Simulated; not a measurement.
# MoSi2, point defects

The parent structure is a 9-atom supercell of MoSi₂ (space group I4/mmm, No. 139; a = 3.217 Å, c = 7.873 Å) at its relaxed geometry.

One neutral defect a cell, atoms relaxed at fixed cell.

Level of theory: plane-wave PAW DFT at the PBE level (unnamed code 420 eV), scalar-relativistic without spin-orbit coupling, earlier PAW set.

```tsv
case	largest displacement of a host atom from its site in the perfect cell	pressure
perfect supercell	–	0.0 GPa
C started on a Mo site (it left the site on relaxing, to sit between host atoms beside a Mo vacancy)	0.28 Å	4.0 GPa
Mo vacancy	0.45 Å	-1.5 GPa
Mo interstitial (started 1.61 Å from the nearest host atom), symmetric start	0.79 Å	57.9 GPa
Si on a Mo site (antisite)	0.68 Å	4.1 GPa
```

In so small a cell the defect repeats every few ångströms: this is an ordered compound, not a dilute defect. Defects with a symmetric start kept the site's symmetry and may sit on a saddle; the others started slightly shaken. All final runs are without spin polarisation.
